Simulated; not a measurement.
## Co, response to strain

The parent structure is Co in the hcp (Mg type) structure (space group P6_3/mmc, No. 194; a = 2.4561 Å, c = 3.9717 Å; ferromagnetic; relaxed with 0.1 eV smearing). Axes: x lies along a and z along c of the hexagonal cell.

Strains are applied to the cell and any free atomic positions relax; under biaxial strain the out-of-plane vector relaxes too; under stress the whole cell relaxes.

The values are results of PBEsol, PAW, 420 eV (no SOC), earlier PAW set, not measurements.

Notes on the quantities. energy relative to the base: free energy F; pressure: mean of the normal stresses, compression positive.

| change | energy relative to the base | pressure | volume per atom | space group | largest site moment |
|---|---|---|---|---|---|
| base | 0 meV/atom | 0.0 GPa | 10.37 Å³ | P6_3/mmc (No. 194) | 1.63 μB |
| biaxial strain +1.91 %, plane normal [001], relaxed out of plane | – | [?] | [?] | P6_3/mmc (No. 194) | 1.65 μB |
| uniaxial strain ε_yy = −2.00 % | +5.6 meV/atom | 5.2 GPa | 10.17 Å³ | Cmcm (No. 63) | 1.61 μB |
| tensor shear ε_xy = +0.27 % | +0.1 meV/atom | 0.0 GPa | 10.37 Å³ | P2_1/m (No. 11) | 1.63 μB |
| uniaxial stress, 1 GPa compression along x | +0.1 meV/atom | – | 10.36 Å³ | Cmcm (No. 63) | 1.63 μB |

Problem. Complete the table.

Solution. 
- biaxial strain +1.91 %, plane normal [001], relaxed out of plane, pressure: -6.0 GPa
- biaxial strain +1.91 %, plane normal [001], relaxed out of plane, volume per atom: 10.66 Å³

The magnetic state is ferromagnetic, as in real hcp Co. Stability under load was not tested beyond the relaxation.
